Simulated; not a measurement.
Pulling apart beta Ga2O3 on a (100) plane

A periodic column of 20 atoms of beta Ga2O3 on a (100) plane, 12.1 Å high with a cross-section of 18.12 Å², is opened rigidly by δ between two planes (GaO and GaO) that lie 1.85 Å apart in the crystal; no atom relaxes. E is the energy per area over the closed crystal. It reaches 1.38 J/m² at δ = 3.5 Å and 1.391 J/m² at 7 Å, which is taken as W, the work of separation into unrelaxed faces. Rose's binding relation, made for metals, has E = W·[1 - (1 + t)·exp(-t)] with t = δ/λ, so each row gives a t, and t should be a line through zero in δ. At large t a small error in W moves t much: 1 % in W is about 0.05 at t = 3. These are PBE (plane waves to 420 eV, PAW) values and carry that method's errors. All rows share a 9×5×3 k mesh and Fermi-Dirac smearing of 0.05 eV (energies taken to zero smearing), without spin polarisation or spin-orbit coupling.

| δ (Å) | t | E (J/m²) |
|---|---|---|
| 0.30 | 0.80 | 0.265 |
| 0.45 | 1.18 | 0.460 |
| 0.60 | 1.56 | 0.641 |
| 0.80 | 2.04 | 0.842 |
| 1.00 | 2.51 | 0.994 |
| 1.70 | ? | ? |

Task: Fit t against δ with a straight line, and predict the withheld value at δ = 1.70.

Result: With u = δ - 0.63, the rows have u = -0.33000, -0.18000, -0.03000, 0.17000, 0.37000. Means: u 0, t 1.618. About the means, the sum of products is 0.75230 and the sum of squares of u is 0.30800; the slope is their ratio. Least squares gives t = 1.618 + 2.443·u. Residuals (row less fit): -0.012, 0.002, 0.015, 0.007, -0.012; standard error 0.014 (degrees of freedom: 3). The slope gives λ = 0.41 Å, and the line's value at δ = 0 is 0.08, where the relation has zero. The relation's largest opening stress is W/(e·λ) = 1.391/(2.718 × 0.41) × 10 = 12 GPa; the steepest step between computed openings has 13 GPa. At the withheld row, u = 1.07000, so t = 1.618 + 2.443 × 1.07000 = 4.232. The calculation gives 4.00, 0.232 below the prediction (7.3 % of the range of t in the table). The row lies outside the fitted rows, so this is an extrapolation.

 Openings of 0.15, 1.3, 2.2 and 2.8 Å were run too and aren't shown. Only series are tabulated where E rises all the way to W of 0.6 J/m² or more and the shown t lie near a line through zero, so the table doesn't show how often the relation holds.

In energy, the predicted t means E = 1.391 × [1 - (1 + 4.23)·exp(-4.23)] = 1.29 J/m², against 1.26 J/m² from the run.

Each row is one calculation, so residuals can be the form's limits or numerical noise.
